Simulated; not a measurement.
Results of LDA (PAW) for AlB2-type HfB2.

Settings: plane-wave cutoff 520 eV, 24×24×18 k mesh (along the axes of the cell as run), Fermi–Dirac smearing of 0.09 eV, scalar-relativistic PAW data made under PBE.

Computed at the level's own relaxed cell.

```
HfB2
1.0
    3.10346     0.00000     0.00000
   -1.55173     2.68767     0.00000
    0.00000     0.00000     3.42117
Hf B
1 2
Direct
  0.00000   0.00000   0.00000
  0.66667   0.33333   0.50000
  0.33333   0.66667   0.50000
```

Give the elastic tensor (Voigt notation, GPa, ions relaxed, in the Cartesian axes of the cell as printed).


```
  646.2    70.6   138.2     0.0     0.0     0.0
   70.6   646.2   138.2     0.0     0.0     0.0
  138.2   138.2   489.7     0.0     0.0     0.0
    0.0     0.0     0.0   288.2     0.0     0.0
    0.0     0.0     0.0     0.0   288.2     0.0
    0.0     0.0     0.0     0.0     0.0   287.8
```

Spin–orbit coupling is not included.
